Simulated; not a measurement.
Functionals compared on F on the 1x1 (10-10) surface of wurtzite ZnO (cut with top plane O + Zn), one in a 2x1 cell, started at the site 'hollow O', in the program (plane waves, PAW). The structure was relaxed with PBE; the other rows are single points on it, each with its references at the same level. Cutoff 420 eV (500 eV for r2SCAN). The points keep PBE's geometry, so the relaxation of a polaron and the settling of charge on one site are left out.

Model: 33-atom slab, 9.4 Å thick at the start under the adsorbate (thin: gaps and levels are the slab's own), 3x4x1 mesh, Fermi-Dirac 0.01 eV, dipole correction, 16 atoms held, the rest relaxed; no symmetry held; spin-polarised, ending with about 0.5 μB a cell, a value that depends on the mesh; orders that need a larger cell were not tried, no spin-orbit, no U, no dispersion correction. The slab shows no gap on its mesh. At the end it is bonded to 2 Zn. In PBE it is, or lies within 0.03 eV of, the lowest of the starts that converged. These notes are the PBE run's. RPBE: The program's check for a lower electronic state was not made. r2SCAN: The program's check for a lower electronic state was not made. Adsorption energies are against ½ F2(g). A negative adsorption energy means that the adsorbate is more stable on the surface than in its reference.

```
functional  adsorption energy (eV)  work function of the top face (eV)  rough cost of the single point
----------  ----------------------  ----------------------------------  ------------------------------
PBE                          -1.54                                7.29                               –
RPBE                         -1.48                                7.13   around 5 core-minutes (rough)
r2SCAN                  (withheld)                          (withheld)         roughly 14 core-minutes
```

**Question.** What belongs in the gaps?

**Answer.** 
- r2SCAN, adsorption energy (eV): -1.64
- r2SCAN, work function of the top face (eV): 7.55

The program is an electronic-structure code.
